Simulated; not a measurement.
Levels about the gap of amorphous Si24Te36 (60 atoms in a cell of 1874 Å³, 4.67 g/cm³; zone centre alone, so wide bands show as single levels with stretches between that a denser mesh fills), at the geometry that PBE relaxed, where it gives 1.5 GPa on a denser mesh. The participation number counts the atoms over which a state spreads; weights are charges in smoothed Voronoi cells. The levels come from a single point, so bond lengths are those of that geometry. Method of the levels: PBE, scalar-relativistic without spin-orbit coupling, PAW (unnamed code default set, large-core Te). Sampling: the zone centre alone; Fermi-Dirac width 0.05 eV; no spin polarisation. The spacing between the highest filled and lowest empty level is a value of this cell at the zone centre alone.

Preparation: random packing, a CHGNet melt and quench, and a DFT relaxation. The hot cell started wider than the set density and was brought back towards it in steps. It is the lowest in DFT energy of 4 quenches. It is a model cell: composition and starting density were chosen by hand, and all elements were melted together. No dispersion term was used. A short ab initio anneal came between quench and relaxation. Its density started from a set value of 4.67 and ended at 4.67 g/cm³. The quench (nominally 24 K/ps over its main leg) was far faster than any real one, so the model tends to hold more defects than a real film. A cell of this size samples the disorder only roughly. The volume was held where the preparation left it and the shape relaxed, at a PBE pressure of 1.5 GPa. Stress components on the final sampling reach 1.5 GPa. On a 2×2×2 Γ-centred mesh force components of up to 0.20 eV/Å stay, since the relaxation ran on one k-point at (1/4, 1/4, 1/4).

```json
[
 {"E - E(highest filled), eV": "-0.54", "filling": "filled", "participation number": "27.1", "largest on": "Te, 3 neighbours", "weight Te": "0.78", "weight Si": "0.22"},
 {"E - E(highest filled), eV": "-0.48", "filling": "filled", "participation number": "34.5", "largest on": "Te, 2 neighbours", "weight Te": "0.76", "weight Si": "0.24"},
 {"E - E(highest filled), eV": "-0.42", "filling": "filled", "participation number": "24.3", "largest on": "Te, 2 neighbours", "weight Te": "0.82", "weight Si": "0.18"},
 {"E - E(highest filled), eV": "-0.31", "filling": "filled", "participation number": "28.8", "largest on": "Te, 2 neighbours", "weight Te": "0.81", "weight Si": "0.19"},
 {"E - E(highest filled), eV": "-0.23", "filling": "filled", "participation number": "19.5", "largest on": "Te, 2 neighbours", "weight Te": "0.81", "weight Si": "0.19"},
 {"E - E(highest filled), eV": "-0.18", "filling": "filled", "participation number": "29.6", "largest on": "Te, 2 neighbours", "weight Te": "0.77", "weight Si": "0.23"},
 {"E - E(highest filled), eV": "0.00", "filling": "filled", "participation number": "27.7", "largest on": "Te, 3 neighbours", "weight Te": "0.74", "weight Si": "0.26"},
 {"E - E(highest filled), eV": "0.43", "filling": "empty", "participation number": "20.0", "largest on": "Si, 5 neighbours", "weight Te": "0.66", "weight Si": "0.34"},
 {"E - E(highest filled), eV": "0.64", "filling": "empty", "participation number": "23.0", "largest on": "Te, 4 neighbours", "weight Te": "0.63", "weight Si": "0.37"},
 {"E - E(highest filled), eV": "0.71", "filling": "empty", "participation number": "23.5", "largest on": "Te, 3 neighbours", "weight Te": "0.74", "weight Si": "0.26"},
 {"E - E(highest filled), eV": "0.86", "filling": "empty", "participation number": "36.9", "largest on": "Te, 3 neighbours", "weight Te": "0.66", "weight Si": "0.34"},
 {"E - E(highest filled), eV": "0.89", "filling": "empty", "participation number": "38.4", "largest on": "Te, 3 neighbours", "weight Te": "0.65", "weight Si": "0.35"},
 {"E - E(highest filled), eV": "1.00", "filling": "empty", "participation number": "20.5", "largest on": "Te, 2 neighbours", "weight Te": "0.71", "weight Si": "0.29"},
 {"E - E(highest filled), eV": "1.11", "filling": "empty", "participation number": "42.1", "largest on": "Te, 2 neighbours", "weight Te": "0.64", "weight Si": "0.36"}
]
```

Most localised among these is the filled level at -0.23 eV, though it too spreads over many atoms. Its largest share is on a Te atom, which has 2 neighbours (Si 2.48 Å, Te 3.06 Å).
